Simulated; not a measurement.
One hole is added to a 96-atom supercell of Li$_{2}$O (Fm-3m) at the PBE lattice constants (nearest periodic image 9.3 Å away), Γ point only, in the program (plane waves, PAW). It is computed spread over the relaxed neutral cell, and relaxed from a start on O (neighbours pushed out by 0.15 Å). No finite-size correction and no spin-orbit coupling are applied, the total moment is held at 1 μB, one start was tried, and the states were not tested for lower ones. This phase of the host is taken as given and need not be the one found at ambient conditions. Under PBE, r2SCAN the spread carrier fills degenerate band-edge levels in part. The HSE06 run is left out, since the program doubted its electronic state.

Question: Predict for PBE, r2SCAN whether the hole stays self-trapped, with the trapping energy and the site moment.

Answer: PBE: the carrier spreads out and no small polaron survives. r2SCAN: the carrier spreads out and no small polaron survives.

```tsv
functional	E(relaxed) − E(spread) (eV)	largest site moment (μB)	sites sharing the spin	largest ionic move (Å)
PBE	0.00	0.03 (O)	32.7	0.00
r2SCAN	0.00	0.03 (O)	33.6	0.01
```

Processor time of the three steps on one machine, over the cheapest level (rough): PBE 1.0, r2SCAN 18.

The PAW data sets were generated under PBE and serve the other functionals too.

The program is a quantum-chemistry and plane-wave code.
